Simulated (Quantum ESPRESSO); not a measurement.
Quantum ESPRESSO run on Y3Co2Si3 (Cmcm, 16 atoms in the cell): self-consistent single point

Method of the run: PBEsol, PSlibrary ultrasoft (PBE) pseudopotentials (plane waves; Quantum ESPRESSO).

This input was run:

```fortran
&control
   calculation = 'scf'
   prefix = 'scf'
   outdir = './work'
   pseudo_dir = './'
   tprnfor = .true.
   tstress = .true.
/
&system
   ibrav = 0
   nat = 16
   ntyp = 3
   ecutwfc = 50
   ecutrho = 350
   occupations = 'smearing'
   smearing = 'fd'
   degauss = 0.0073499
   input_dft = 'pbesol'
/
&electrons
   conv_thr = 1.0d-9
   mixing_beta = 0.3
/
ATOMIC_SPECIES
Y     88.9058  Y.pbe-spn-rrkjus_psl.1.0.0.UPF
Co    58.9332  Co.pbe-n-rrkjus_psl.1.0.0.UPF
Si    28.0850  Si.pbe-n-rrkjus_psl.1.0.0.UPF
CELL_PARAMETERS angstrom
   2.0593300000    -5.2649900000     0.0000000000
   2.0593300000     5.2649900000     0.0000000000
   0.0000000000     0.0000000000    13.6926300000
ATOMIC_POSITIONS crystal
Y     0.6384700000    0.3615300000    0.7500000000
Y     0.3615300000    0.6384700000    0.2500000000
Y     0.9205000000    0.0795000000    0.6126000000
Y     0.0795000000    0.9205000000    0.3874000000
Y     0.0795000000    0.9205000000    0.1126000000
Y     0.9205000000    0.0795000000    0.8874000000
Co    0.7856200000    0.2143800000    0.0812300000
Co    0.2143800000    0.7856200000    0.9187700000
Co    0.2143800000    0.7856200000    0.5812300000
Co    0.7856200000    0.2143800000    0.4187700000
Si    0.3303800000    0.6696200000    0.7500000000
Si    0.6696200000    0.3303800000    0.2500000000
Si    0.6203500000    0.3796500000    0.5388300000
Si    0.3796500000    0.6203500000    0.4611700000
Si    0.3796500000    0.6203500000    0.0388300000
Si    0.6203500000    0.3796500000    0.9611700000
K_POINTS automatic
5 5 2  0 0 0
```

Output (repeated stretches shortened):

```
     file Y.pbe-spn-rrkjus_psl.1.0.0.UPF: wavefunction(s)  4S renormalized
     file Co.pbe-n-rrkjus_psl.1.0.0.UPF: wavefunction(s)  3D renormalized

     Message from routine setup:
     using ibrav=0 with symmetry is DISCOURAGED, use correct ibrav instead
     G-vector sticks info
     --------------------
     sticks:   dense  smooth     PW     G-vecs:    dense   smooth      PW
     Sum        2161    1233    365               221583    95717   15611

     bravais-lattice index     =            0
     lattice parameter (alat)  =      10.6834  a.u.
     unit-cell volume          =    2003.7197 (a.u.)^3
     number of atoms/cell      =           16
     number of atomic types    =            3
     number of electrons       =       126.00
     number of Kohn-Sham states=           76
     kinetic-energy cutoff     =      50.0000  Ry
     charge density cutoff     =     350.0000  Ry
     scf convergence threshold =      1.0E-09
     mixing beta               =       0.3000
     number of iterations used =            8  plain     mixing
     Exchange-correlation= PBESOL
                           (   1   4  10   8   0   0   0)

     crystal axes: (cart. coord. in units of alat)
               a(1) = (   0.364264  -0.931296   0.000000 )
               a(2) = (   0.364264   0.931296   0.000000 )
               a(3) = (   0.000000   0.000000   2.422016 )

     reciprocal axes: (cart. coord. in units 2 pi/alat)
               b(1) = (  1.372632 -0.536886  0.000000 )
               b(2) = (  1.372632  0.536886 -0.000000 )
               b(3) = ( -0.000000  0.000000  0.412879 )

     ./Y.pbe-spn-rrkjus_psl.1.0.0.UPF
     Pseudo is Ultrasoft + core correction, Zval = 11.0
     Using radial grid of 1223 points,  6 beta functions with:
     Q(r) pseudized with 0 coefficients

     ./Co.pbe-n-rrkjus_psl.1.0.0.UPF
     Pseudo is Ultrasoft + core correction, Zval =  9.0
   [... lines left out ...]
         9        Co     tau(   9) = (   0.3642638   0.5319934   1.4077482  )
        10        Co     tau(  10) = (   0.3642638  -0.5319934   1.0142675  )
        11        Si     tau(  11) = (   0.3642638   0.3159328   1.8165118  )
        12        Si     tau(  12) = (   0.3642638  -0.3159328   0.6055039  )
        13        Si     tau(  13) = (   0.3642638  -0.2241629   1.3050548  )
        14        Si     tau(  14) = (   0.3642638   0.2241629   1.1169610  )
        15        Si     tau(  15) = (   0.3642638   0.2241629   0.0940469  )
        16        Si     tau(  16) = (   0.3642638  -0.2241629   2.3279689  )

     number of k points=    18  Fermi-Dirac smearing, width (Ry)=  0.0073
                       cart. coord. in units 2pi/alat
        k(    1) = (   0.0000000   0.0000000   0.0000000), wk =   0.0400000
        k(    2) = (   0.0000000   0.0000000  -0.2064396), wk =   0.0400000
        k(    3) = (   0.2745263   0.1073773   0.0000000), wk =   0.1600000
   [... 15 lines left out ...]

     Dense  grid:   221583 G-vectors     FFT dimensions: (  64,  64, 160)

     Smooth grid:    95717 G-vectors     FFT dimensions: (  50,  50, 120)

     Initial potential from superposition of free atoms

     starting charge     125.9716, renormalised to     126.0000
     Self-consistent Calculation

     iteration #  1     ecut=    50.00 Ry     beta= 0.30
     Davidson diagonalization with overlap
     ethr =  1.00E-02,  avg # of iterations =  2.0

     total energy              =    -870.03030533 Ry
     estimated scf accuracy    <       5.36987508 Ry

     iteration #  2     ecut=    50.00 Ry     beta= 0.30
     Davidson diagonalization with overlap
     ethr =  4.26E-03,  avg # of iterations =  6.4

     total energy              =    -867.43720696 Ry
     estimated scf accuracy    <      94.55607116 Ry

     iteration #  3     ecut=    50.00 Ry     beta= 0.30
     Davidson diagonalization with overlap
     ethr =  4.26E-03,  avg # of iterations =  4.9

     total energy              =    -872.14389310 Ry
     estimated scf accuracy    <       0.21020774 Ry

   [... 13 blocks of this kind left out ...]

     iteration # 17     ecut=    50.00 Ry     beta= 0.30
     Davidson diagonalization with overlap
     ethr =  1.35E-12,  avg # of iterations =  5.8

     total energy              =    -872.19352679 Ry
     estimated scf accuracy    <          3.3E-09 Ry

     iteration # 18     ecut=    50.00 Ry     beta= 0.30
     Davidson diagonalization with overlap
     ethr =  1.35E-12,  avg # of iterations =  3.3
     End of self-consistent calculation

          k = 0.0000 0.0000 0.0000 ( 11965 PWs)   bands (ev):

   -30.9172 -30.9167 -30.7679 -30.7659 -30.7524 -30.7499 -11.1634 -11.1493
   -11.0586 -11.0481 -11.0347 -10.9862 -10.9846 -10.9479 -10.8995 -10.8644
   -10.8451 -10.8368 -10.8326 -10.8119 -10.8060 -10.7771 -10.7557 -10.7415
     1.3116   1.6480   3.1130   3.8200   4.2541   4.3362   6.6248   6.7353
     6.9234   7.5943   8.4739   8.4909   8.4933   8.5463   8.5732   8.5943
     8.6972   8.8162   9.1082   9.1234   9.1860   9.3628   9.3815   9.4711
     9.6017   9.6663   9.8015   9.9154   9.9668  10.0409  10.0687  10.2188
    10.3979  10.4735  10.5362  10.6426  10.7088  10.7156  10.9655  11.0626
    11.1512  11.1838  11.4895  11.6484  11.7448  11.8469  12.9218  13.0124
    13.5326  13.5380  13.6750  13.8444

          k = 0.0000 0.0000-0.2064 ( 11942 PWs)   bands (ev):

   -30.9169 -30.9169 -30.7670 -30.7670 -30.7510 -30.7510 -11.1550 -11.1550
   -11.0506 -11.0506 -11.0135 -11.0135 -10.9854 -10.9854 -10.8570 -10.8570
   -10.8350 -10.8350 -10.8181 -10.8181 -10.8087 -10.8087 -10.7484 -10.7484
     1.4573   1.4573   3.4679   3.4679   4.3019   4.3019   6.6777   6.6777
     7.2449   7.2449   8.4719   8.4719   8.5400   8.5400   8.6940   8.6940
     8.7023   8.7023   9.0297   9.0297   9.3006   9.3006   9.5058   9.5058
     9.5706   9.5706   9.7721   9.7721  10.1532  10.1532  10.1762  10.1762
    10.2740  10.2740  10.6095  10.6095  10.8282  10.8282  10.9020  10.9020
    11.3376  11.3376  11.5878  11.5878  11.6628  11.6628  13.1387  13.1387
    13.2538  13.2538  13.5791  13.5791

   [... 16 blocks of this kind left out ...]

     the Fermi energy is    11.0999 ev

!    total energy              =    -872.19352679 Ry
     estimated scf accuracy    <          5.7E-11 Ry
     smearing contrib. (-TS)   =      -0.02956567 Ry
     internal energy E=F+TS    =    -872.16396111 Ry

     The total energy is F=E-TS. E is the sum of the following terms:
     one-electron contribution =    -142.38237454 Ry
     hartree contribution      =     155.39211926 Ry
     xc contribution           =    -272.31274054 Ry
   [... lines left out ...]
     atom    4 type  1   force =    -0.00000000   -0.00624045    0.00574359
     atom    5 type  1   force =     0.00000000   -0.00624045   -0.00574359
     atom    6 type  1   force =     0.00000000    0.00624045    0.00574359
     atom    7 type  2   force =     0.00000000    0.00045074   -0.00621225
     atom    8 type  2   force =     0.00000000   -0.00045074    0.00621225
     atom    9 type  2   force =     0.00000000   -0.00045074   -0.00621225
     atom   10 type  2   force =    -0.00000000    0.00045074    0.00621225
     atom   11 type  3   force =     0.00000000    0.00327925   -0.00000000
     atom   12 type  3   force =     0.00000000   -0.00327925   -0.00000000
     atom   13 type  3   force =    -0.00000000   -0.01200893    0.00301521
     atom   14 type  3   force =     0.00000000    0.01200893   -0.00301521
     atom   15 type  3   force =     0.00000000    0.01200893    0.00301521
     atom   16 type  3   force =     0.00000000   -0.01200893   -0.00301521

     Total force =     0.033647     Total SCF correction =     0.000009

          total   stress  (Ry/bohr**3)                   (kbar)     P=      -62.44
  -0.00043510  -0.00000000   0.00000000          -64.01       -0.00        0.00
   0.00000000  -0.00041389   0.00000000            0.00      -60.89        0.00
   0.00000000   0.00000000  -0.00042444            0.00        0.00      -62.44

   JOB DONE.
```

The run converged in 18 iterations.

The starting cell comes from a database of computed structures (which also holds hypothetical and non-ambient phases and stackings), without a prior relaxation at this level. Spin polarisation is off. With a pressure of about -6 GPa the cell is away from its equilibrium volume at this level.

Cost on one core of a shared machine: roughly 20 min.
